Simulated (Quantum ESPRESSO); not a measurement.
**Input and output of a self-consistent single point for SnO (Cmce, 8 atoms in the cell) (Quantum ESPRESSO)**

Method: PBEsol, GBRV 1.5 ultrasoft (PBESOL) pseudopotentials (plane waves; Quantum ESPRESSO).

The input file:

```fortran
&control
   calculation = 'scf',
   prefix = 'pwscf',
   outdir = './work',
   pseudo_dir = './',
   tprnfor = .true.,
   tstress = .true.,
/
&system
   ibrav = 0,
   nat = 8,
   ntyp = 2,
   ecutwfc = 40,
   ecutrho = 200,
   occupations = 'smearing',
   smearing = 'marzari-vanderbilt',
   degauss = 0.0147,
/
&electrons
   conv_thr = 1.0d-10,
   mixing_beta = 0.7,
/
ATOMIC_SPECIES
Sn   118.7100  sn_pbesol_v1.4.uspp.F.UPF
O     15.9990  o_pbesol_v1.2.uspp.F.UPF
CELL_PARAMETERS angstrom
   2.70160400    -2.70247700     0.00000000
   2.70160400     2.70247700     0.00000000
   0.00000000     0.00000000    10.09009700
ATOMIC_POSITIONS crystal
Sn    0.73655000    0.26345000    0.86386000
Sn    0.26345000    0.73655000    0.13614000
Sn    0.76345000    0.23655000    0.36386000
Sn    0.23655000    0.76345000    0.63614000
O     0.26194000    0.23806000    0.25000000
O     0.73806000    0.76194000    0.75000000
O     0.23806000    0.26194000    0.75000000
O     0.76194000    0.73806000    0.25000000
K_POINTS automatic
5 5 2  0 0 0
```

Output (repeated stretches shortened):

```
     Message from routine setup:
     using ibrav=0 with symmetry is DISCOURAGED, use correct ibrav instead
     G-vector sticks info
     --------------------
     sticks:   dense  smooth     PW     G-vecs:    dense   smooth      PW
     Sum         829     665    193                47417    34021    5409

     bravais-lattice index     =            0
     lattice parameter (alat)  =       7.2211  a.u.
     unit-cell volume          =     994.2730 (a.u.)^3
     number of atoms/cell      =            8
     number of atomic types    =            2
     number of electrons       =        80.00
     number of Kohn-Sham states=           48
     kinetic-energy cutoff     =      40.0000  Ry
     charge density cutoff     =     200.0000  Ry
     scf convergence threshold =      1.0E-10
     mixing beta               =       0.7000
     number of iterations used =            8  plain     mixing
     Exchange-correlation= SLA  PW   PSX  PSC
                           (   1   4  10   8   0   0   0)

     crystal axes: (cart. coord. in units of alat)
               a(1) = (   0.706993  -0.707221   0.000000 )
               a(2) = (   0.706993   0.707221   0.000000 )
               a(3) = (   0.000000   0.000000   2.640514 )

     reciprocal axes: (cart. coord. in units 2 pi/alat)
               b(1) = (  0.707221 -0.706993  0.000000 )
               b(2) = (  0.707221  0.706993 -0.000000 )
               b(3) = ( -0.000000  0.000000  0.378714 )

     ./sn_pbesol_v1.4.uspp.F.UPF
     Pseudo is Ultrasoft + core correction, Zval = 14.0
     Using radial grid of  891 points,  6 beta functions with:
     Q(r) pseudized with  8 coefficients,  rinner =    1.350   1.350   1.350
                                                       1.350   1.350

     ./o_pbesol_v1.2.uspp.F.UPF
     Pseudo is Ultrasoft + core correction, Zval =  6.0
     Using radial grid of  737 points,  5 beta functions with:
     Q(r) pseudized with  8 coefficients,  rinner =    0.900   0.900   0.900
                                                       0.900   0.900

     atomic species   valence    mass     pseudopotential
     Sn               14.00   118.71000     Sn( 1.00)
     O                 6.00    15.99900     O ( 1.00)

      8 Sym. Ops., with inversion, found ( 4 have fractional translation)

   Cartesian axes

     site n.     atom                  positions (alat units)
         1        Sn     tau(   1) = (   0.7069925  -0.3345863   2.2810345  )
         2        Sn     tau(   2) = (   0.7069925   0.3345863   0.3594796  )
         3        Sn     tau(   3) = (   0.7069925  -0.3726347   0.9607774  )
         4        Sn     tau(   4) = (   0.7069925   0.3726347   1.6797366  )
         5        O      tau(   5) = (   0.3534963  -0.0168884   0.6601285  )
         6        O      tau(   6) = (   1.0604888   0.0168884   1.9803855  )
         7        O      tau(   7) = (   0.3534963   0.0168884   1.9803855  )
         8        O      tau(   8) = (   1.0604888  -0.0168884   0.6601285  )

     number of k points=    18  Marzari-Vanderbilt smearing, width (Ry)=  0.0147
                       cart. coord. in units 2pi/alat
        k(    1) = (   0.0000000   0.0000000   0.0000000), wk =   0.0400000
        k(    2) = (   0.0000000   0.0000000  -0.1893571), wk =   0.0400000
        k(    3) = (   0.1414442   0.1413985   0.0000000), wk =   0.1600000
   [... 15 lines left out ...]

     Dense  grid:    47417 G-vectors     FFT dimensions: (  36,  36,  90)

     Smooth grid:    34021 G-vectors     FFT dimensions: (  30,  30,  80)

     Initial potential from superposition of free atoms

     starting charge      75.9998, renormalised to      80.0000

     Self-consistent Calculation

     iteration #  1     ecut=    40.00 Ry     beta= 0.70
     Davidson diagonalization with overlap
     ethr =  1.00E-02,  avg # of iterations =  3.5

     total energy              =    -763.82717522 Ry
     estimated scf accuracy    <       2.57250374 Ry

     iteration #  2     ecut=    40.00 Ry     beta= 0.70
     Davidson diagonalization with overlap
     ethr =  3.22E-03,  avg # of iterations =  2.0

     total energy              =    -764.36585343 Ry
     estimated scf accuracy    <       1.16864614 Ry

     iteration #  3     ecut=    40.00 Ry     beta= 0.70
     Davidson diagonalization with overlap
     ethr =  1.46E-03,  avg # of iterations =  2.1

     total energy              =    -764.65663192 Ry
     estimated scf accuracy    <       0.45369548 Ry

   [... 7 blocks of this kind left out ...]

     iteration # 11     ecut=    40.00 Ry     beta= 0.70
     Davidson diagonalization with overlap
     ethr =  9.74E-12,  avg # of iterations =  4.9

     WARNING: integrated charge=    80.00110757, expected=    80.00000000

     total energy              =    -764.73168038 Ry
     estimated scf accuracy    <          5.0E-10 Ry

     iteration # 12     ecut=    40.00 Ry     beta= 0.70
     Davidson diagonalization with overlap
     ethr =  6.20E-13,  avg # of iterations =  4.6

     End of self-consistent calculation

          k = 0.0000 0.0000 0.0000 (  4255 PWs)   bands (ev):

   -12.7374 -12.7277 -12.3199 -12.3099 -12.3025 -12.3017 -12.2807 -12.2797
   -12.2606 -12.2512 -12.2482 -12.2344 -12.2218 -12.2204 -12.2134 -12.2116
   -12.2087 -12.2035 -12.1859 -12.1852 -10.9194 -10.8944  -8.2501  -8.2498
     0.1901   1.3791   2.7516   2.8994   2.9000   2.9764   2.9768   5.6507
     5.6952   5.6993   5.9694   5.9747   5.9841   5.9890   6.9613   9.0860
    10.6815  10.9801  12.3549  12.3559  12.8421  12.9471  14.0518  14.0571

          k = 0.0000 0.0000-0.1894 (  4222 PWs)   bands (ev):

   -12.7326 -12.7326 -12.3150 -12.3150 -12.2927 -12.2927 -12.2924 -12.2924
   -12.2561 -12.2561 -12.2430 -12.2430 -12.2157 -12.2157 -12.2135 -12.2135
   -12.1960 -12.1960 -12.1951 -12.1951 -10.9069 -10.9069  -8.2500  -8.2500
     0.6138   0.6138   2.9374   2.9374   2.9379   2.9379   4.0915   4.0915
     5.6749   5.6749   5.9771   5.9771   5.9822   5.9822   8.3721   8.3721
    10.6652  10.6652  12.8747  12.8747  12.8770  12.8770  13.1404  13.1404

   [... 16 blocks of this kind left out ...]

     the Fermi energy is     9.5718 ev

     WARNING: integrated charge=    80.00110768, expected=    80.00000000

!    total energy              =    -764.73168050 Ry
     estimated scf accuracy    <          7.0E-11 Ry
     smearing contrib. (-TS)   =       0.00001392 Ry
     internal energy E=F+TS    =    -764.73169442 Ry

     The total energy is F=E-TS. E is the sum of the following terms:
     one-electron contribution =    -330.20298470 Ry
     hartree contribution      =     220.47376519 Ry
     xc contribution           =    -199.17150856 Ry
     ewald contribution        =    -455.83096634 Ry

     convergence has been achieved in  12 iterations

     Forces acting on atoms (cartesian axes, Ry/au):

     atom    1 type  1   force =     0.00000000   -0.00212427    0.00662134
     atom    2 type  1   force =     0.00000000    0.00212427   -0.00662134
     atom    3 type  1   force =     0.00000000    0.00212427    0.00662134
     atom    4 type  1   force =     0.00000000   -0.00212427   -0.00662134
     atom    5 type  2   force =    -0.00000000   -0.00011949    0.00000000
     atom    6 type  2   force =     0.00000000    0.00011949    0.00000000
     atom    7 type  2   force =     0.00000000    0.00011949    0.00000000
     atom    8 type  2   force =     0.00000000   -0.00011949    0.00000000

     Total force =     0.013910     Total SCF correction =     0.000066

          total   stress  (Ry/bohr**3)                   (kbar)     P=       -8.12
  -0.00005331   0.00000000   0.00000000           -7.84        0.00        0.00
   0.00000000  -0.00005287   0.00000000            0.00       -7.78        0.00
   0.00000000   0.00000000  -0.00005940            0.00        0.00       -8.74

   JOB DONE.
```

The run converged in 12 iterations.

The starting cell comes from a database of computed structures (which also holds hypothetical and non-ambient phases and stackings), without a prior relaxation at this level. Its lattice was rescaled by a random factor within 2.5 % of one.

Cost on one core of a shared machine: roughly 50 s.
